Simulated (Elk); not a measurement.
# Elk run on CoGa (P1, 2 atoms in the cell): self-consistent single point

Level of theory: Elk with PBE, all-electron FP-LAPW, Elk's shipped species files, APW+lo basis with extra local orbitals.

Input:

```
tasks
  0

xctype
  20

rgkmax
  7.5

gmaxvr
  16.0

nxlo
  2

lorbcnd
  .true.

lmaxi
  2

stype
  0

swidth
  0.00367493

maxscl
  100

avec
    5.4424112389    0.0000000000    0.0000000000
    0.0000000000    5.4424112389    0.0000000000
    0.0000000000    0.0000000000    5.4424112389

sppath
  'species/'

atoms
  2
  'Ga.in'
  1
  0.4968180000  0.5323060000  0.4883190000    0.0 0.0 0.0
  'Co.in'
  1
  0.0031820000  -0.0323060000  0.0116810000    0.0 0.0 0.0

ngridk
  9 9 9
```

The program printed (abridged):

```
│ Elk code version 10.2.4 │

All units are atomic (Hartree, Bohr, etc.)

│ Ground-state run starting from atomic densities │

Lattice vectors :
   5.442411239       0.000000000       0.000000000
   0.000000000       5.442411239       0.000000000
   0.000000000       0.000000000       5.442411239

Unit cell volume      :    161.2033506
Brillouin zone volume :    1.538741053

Muffin-tin inner radius fraction :   0.1000000000E-01

Nuclei treated as point charges

Species :    1 (Ga)
 parameters loaded from : Ga.in
 name : gallium
 nuclear charge    :   -31.00000000
 electronic charge :    31.00000000
 atomic mass :    127097.2538
 muffin-tin radius :    2.186426207
 number of radial points in muffin-tin :    497
 atomic positions (lattice), magnetic fields (Cartesian) :
   1 :   0.00000000  0.00000000  0.00000000    0.00000000  0.00000000  0.00000000

Species :    2 (Co)
 parameters loaded from : Co.in
 name : cobalt
 nuclear charge    :   -27.00000000
 electronic charge :    27.00000000
 atomic mass :    107428.6517
 muffin-tin radius :    2.186426207
 number of radial points in muffin-tin :    497
 atomic positions (lattice), magnetic fields (Cartesian) :
   1 :   0.50636400  0.43538800  0.52336200    0.00000000  0.00000000  0.00000000

Total number of atoms per unit cell :    2

Spin treatment :
 spin-unpolarised

Number of Bravais lattice symmetries :   48
Number of crystal symmetries         :    1
Crystal has no inversion symmetry
Complex Hermitian eigensolver will be used

k-point grid :      9     9     9
k-point offset :    0.000000000       0.000000000       0.000000000
k-point set is reduced with full crystal symmetry group
Total number of k-points :      729

Muffin-tin radius times maximum |G+k| :    7.500000000
 using average radius
Maximum |G+k| for APW functions       :    3.430255261
Maximum (1/2)|G+k|²                   :    5.883325578
Maximum |G| for potential and density :    16.00000000
 potential will be trimmed for |G| > 2 gkmax
Constant for pseudocharge density :    9
Radial integration step length :    4

G-vector grid sizes :     28    28    28
Number of G-vectors :    11075

Maximum angular momentum used for
 APW functions                      :    8
 outer part of muffin-tin           :    6
 inner part of muffin-tin           :    2

Total nuclear charge    :   -58.00000000
Total core charge       :    30.00000000
Total valence charge    :    28.00000000
Total excess charge     :    0.000000000
Total electronic charge :    58.00000000

Effective Wigner radius, rₛ :   0.8722061686

Number of empty states         :    8
Total number of valence states :   22
Total number of core states    :   30

Conduction state local-orbitals added automatically
Total number of local-orbitals :  161

Exchange-correlation functional :     20     0     0
 Perdew-Burke-Ernzerhof, Phys. Rev. Lett. 77, 3865 (1996)
 gradient requirement :    1
 generalised gradient approximation (GGA)

Smearing type :    0
 Gaussian
Smearing width :   0.3674930000E-02
Effective electronic temperature (K) :    1160.451112

Mixing type :    3
 Broyden mixing, J. Phys. A: Math. Gen. 17, L317 (1984)

Kohn-Sham potential initialised from atomic data

│ Self-consistent loop started │
│ Loop number : 1 │
 total energy                :     -3347.18225268
│ Loop number : 2 │
 total energy                :     -3346.66919515
RMS change in Kohn-Sham potential (target) :   0.4102844570     (  0.1000000000E-05)
Absolute change in total energy (target)   :   0.5130575258     (  0.1000000000E-03)
│ Loop number : 3 │
 total energy                :     -3346.56278498
RMS change in Kohn-Sham potential (target) :   0.3893141782     (  0.1000000000E-05)
Absolute change in total energy (target)   :   0.2346745506     (  0.1000000000E-03)
│ Loop number : 4 │
 total energy                :     -3345.22194621
RMS change in Kohn-Sham potential (target) :   0.3398069900     (  0.1000000000E-05)
Absolute change in total energy (target)   :    1.399507407     (  0.1000000000E-03)
│ Loop number : 5 │
 total energy                :     -3340.91589024
RMS change in Kohn-Sham potential (target) :   0.1451214324     (  0.1000000000E-05)
Absolute change in total energy (target)   :    4.655932825     (  0.1000000000E-03)
│ Loop number : 6 │
 total energy                :     -3338.71872490
RMS change in Kohn-Sham potential (target) :   0.4590914586E-01 (  0.1000000000E-05)
Absolute change in total energy (target)   :    3.361148550     (  0.1000000000E-03)
│ Loop number : 7 │
 total energy                :     -3337.85735743
RMS change in Kohn-Sham potential (target) :   0.5622915123E-02 (  0.1000000000E-05)
Absolute change in total energy (target)   :    1.701654601     (  0.1000000000E-03)
│ Loop number : 8 │
 total energy                :     -3337.71130104
RMS change in Kohn-Sham potential (target) :   0.1265304111E-02 (  0.1000000000E-05)
Absolute change in total energy (target)   :   0.5714700477     (  0.1000000000E-03)
│ Loop number : 9 │
 total energy                :     -3337.73674665
RMS change in Kohn-Sham potential (target) :   0.5724326342E-03 (  0.1000000000E-05)
Absolute change in total energy (target)   :   0.1174219029     (  0.1000000000E-03)
│ Loop number : 10 │
 total energy                :     -3337.74197351
RMS change in Kohn-Sham potential (target) :   0.2063222118E-03 (  0.1000000000E-05)
Absolute change in total energy (target)   :   0.2412861056E-01 (  0.1000000000E-03)
│ Loop number : 11 │
 total energy                :     -3337.74293992
RMS change in Kohn-Sham potential (target) :   0.4153978940E-04 (  0.1000000000E-05)
Absolute change in total energy (target)   :   0.5065746907E-02 (  0.1000000000E-03)
│ Loop number : 12 │
 total energy                :     -3337.74109838
RMS change in Kohn-Sham potential (target) :   0.1158917401E-04 (  0.1000000000E-05)
Absolute change in total energy (target)   :   0.3107970634E-02 (  0.1000000000E-03)
│ Loop number : 13 │
 total energy                :     -3337.74119455
RMS change in Kohn-Sham potential (target) :   0.8382141835E-05 (  0.1000000000E-05)
Absolute change in total energy (target)   :   0.6808241319E-03 (  0.1000000000E-03)
│ Loop number : 14 │
 total energy                :     -3337.74101147
RMS change in Kohn-Sham potential (target) :   0.4075330092E-05 (  0.1000000000E-05)
Absolute change in total energy (target)   :   0.3532841474E-03 (  0.1000000000E-03)
│ Loop number : 15 │
 total energy                :     -3337.74092182
RMS change in Kohn-Sham potential (target) :   0.8249556689E-06 (  0.1000000000E-05)
Absolute change in total energy (target)   :   0.1779740501E-03 (  0.1000000000E-03)
│ Loop number : 16 │
 total energy                :     -3337.74089318
RMS change in Kohn-Sham potential (target) :   0.6854589468E-07 (  0.1000000000E-05)
Absolute change in total energy (target)   :   0.7313653941E-04 (  0.1000000000E-03)
Convergence targets achieved

│ Loop number : 17 │

Energies :
 Fermi                       :     0.362348225157
 sum of eigenvalues          :     -1913.01481218
 electron kinetic            :      3396.57646925
 core electron kinetic       :      3127.17589480
 Coulomb                     :     -6598.69659777
 Coulomb potential           :     -5133.44281066
 nuclear-nuclear             :     -448.910850063
 electron-nuclear            :     -7166.12868475
 Hartree                     :      1016.34293704
 Madelung                    :     -4031.97519244
 xc potential                :     -176.148470762
 exchange                    :     -132.845491709
 correlation                 :     -2.77527276256
 total energy                :     -3337.74089299

Density of states at Fermi energy :    31.54164697
 (states/Hartree/unit cell)

Estimated indirect band gap :   0.7245749432E-03
 from k-point    526 to k-point    535
Estimated direct band gap   :   0.2503493656E-01
 at k-point    347

Charges :
 core                        :    30.00000000
 valence                     :    28.00000000
 interstitial                :    2.808722418
 muffin-tins (core leakage)
  species :    1 (Ga)
   atom    1                 :    29.34875332     (  0.2335407065E-02)
  species :    2 (Co)
   atom    1                 :    25.84252426     (  0.1480186738E-02)
 total in muffin-tins        :    55.19127758
 total calculated charge     :    57.99108496
 total charge                :    58.00000000
 error                       :   0.8915035239E-02

│ Self-consistent loop stopped │
```

The run converged in 17 iterations. The count includes the last loop, which Elk runs after its targets are met.

The starting cell has typed, rounded lattice constants, without a prior relaxation at this level. Its atoms were displaced at random from the sites of space group no. 221. Spin polarisation is off. Values depend on the basis (sphere radii, cutoffs, local orbitals), which need not be converged. The log's line on a gap gives a spacing of levels on this mesh, which the program prints for metals too.

Cost on one core of a shared machine: roughly 4 min.
